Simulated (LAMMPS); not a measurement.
Film growth with the substrate temperature varied; first case: 320 Cu atoms arriving one at a time, 3 ps apart with 0.2 eV each, on 1070 Å² of the (001) face of Cu (fcc) held at 270 K.

Level of theory: classical MD, pair style eam/alloy, file AlCu.eam.alloy (LAMMPS).

| T (K) | roughness | height | below the old surface |
|---|---|---|---|
| 270 | 1.1 Å | 4.2 Å | 0 of 320 |
| 680 | 0.98 Å | 3.5 Å | 4 of 320 |
| 880 | 0.77 Å | 3.3 Å | 44 of 320 |

Caution: growth rates of MD are many orders above those of real deposition.
